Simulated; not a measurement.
GaAs: H interstitial (started 2.31 Å from the nearest host atom), symmetric start

Start from a 16-atom supercell of GaAs in the zinc blende structure (space group F-43m, No. 216; a = 5.6667 Å) at its relaxed geometry.

Modification: a neutral H interstitial (started 2.31 Å from the nearest host atom), symmetric start, atoms relaxed at fixed cell.

Level of theory: r2SCAN (plane waves to 500 eV, PAW, spin-orbit coupling left out). Γ-centred 4×4×4 mesh, Fermi–Dirac width 0.01 eV.

```csv
quantity,base,changed,shift
largest displacement of a host atom from its site in the perfect cell (common shift of all host atoms taken out),–,0.02 Å,–
```

Final structure:

```xyz
17
Lattice="0.0000 5.6667 5.6667 5.6667 0.0000 5.6667 5.6667 5.6667 0.0000" Properties=species:S:1:pos:R:3 pbc="T T T"
As     4.2734     4.2266     4.2266
As     7.1023     7.0644     4.2312
As     7.1023     4.2312     7.0644
As     9.9355     7.0644     7.0644
As     4.2892     7.0583     7.0583
As     7.1085     9.8776     7.0583
As     7.1085     7.0583     9.8776
As     9.9303     9.9031     9.9031
Ga     0.0347    -0.0117    -0.0117
Ga     2.8450     2.7986    -0.0117
Ga     2.8450    -0.0117     2.7986
Ga     5.6897     2.8104     2.8104
Ga     0.0153     2.8181     2.8181
Ga     2.8588     5.6413     2.8033
Ga     8.5255     8.4700     5.6413
Ga     5.6968     5.6413     5.6413
H      1.5285     1.3049     1.3049
```

In so small a cell the defect repeats every few ångströms: this is an ordered compound, not a dilute defect. The defect started on the symmetric site and kept its symmetry, so it may sit on a saddle. The defect cell is spin-polarised and ends with 1.0 μB.

The program is a quantum-chemistry and plane-wave code.
